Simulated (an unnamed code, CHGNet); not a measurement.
For Ba2N (R-3m, No. 166, 3 atoms in the cell; start mp-1892), the machine-learned potential CHGNet 0.3.0 (trained on PBE and PBE+U data) gives:

| Item | Value |
|---|---|
| lattice constant a | 4.114 Å |
| lattice parameter c | 24.418 Å |

Problem. What does r²SCAN (unnamed code, plane waves, PAW) give for the same quantities?

Solution. 
- lattice constant a: 4.011 Å (drops by 2.5 %)
- lattice parameter c: 22.968 Å (decreases by 5.9 %)

Changes are worked out from the printed values.

Unless a cell is named, each level is at its own relaxed cell (CHGNet 0.3.0 39.77, r²SCAN 35.55 Å³/atom).

Caveats: the relaxation could not lower the start's symmetry, so the cell can be a saddle point above a distorted one (CHGNet 0.3.0, r²SCAN). The unnamed code's density-functional and Hartree–Fock values are scalar-relativistic unless marked +SOC, with PAW data made under PBE.

A start named mp-… is a Materials Project structure, which need not be a measured phase.
